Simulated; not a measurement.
The parent structure is PbZrO3 in the cubic perovskite structure (space group Pm-3m, No. 221; a = 4.1412 Å; a cell from a computed database, its experimental status unchecked).

One thing is altered: every lattice vector is shortened by 5.13 %, atoms relaxed at fixed cell.

Levels (PAW, earlier PAW set): PBEsol (420 eV, no spin-orbit coupling); r2SCAN (500 eV, no spin-orbit coupling); HSE06 (420 eV, without spin-orbit coupling); PBEsol+SOC (420 eV, spin-orbit coupling included).

One geometry, relaxed with PBEsol, under each level:

| level | band gap | lowest conduction level above the VBM at special points | electron mass | pressure |
|---|---|---|---|---|
| PBEsol | 2.35 eV | X 2.35 eV; Γ 3.65 eV; M 4.43 eV; R 6.25 eV | 0.16 mₑ along k, 0.32 mₑ across (at X) | 37.72 GPa |
| r2SCAN | 2.92 eV | X 2.92 eV; Γ 4.25 eV; M 5.03 eV; R 6.83 eV | – | 42.14 GPa |
| HSE06 | 3.43 eV | X 3.43 eV; Γ 4.98 eV; M 5.63 eV | – | – |
| PBEsol+SOC | 2.00 eV | X 2.00 eV; Γ 3.60 eV; M 3.32 eV; R 4.82 eV | 0.16 mₑ along k, 0.35 mₑ across (at X) | 37.62 GPa |

Single points use the geometry relaxed with PBEsol. Their cutoffs differ, which shifts pressures a little. HSE06 gaps are upper bounds (no full band path). Differences between runs with and without spin-orbit coupling are approximate. With Pb present, leaving out spin-orbit coupling can change the band edges. The cells carry an imposed strain or load. Effective masses come from finite differences of ±0.01 Å⁻¹. Along k means along the line from Γ to the band edge. Whether these cells are dynamically stable was not tested. Many cubic perovskites are stable only at high temperature; tilts and polar distortions were not tested.
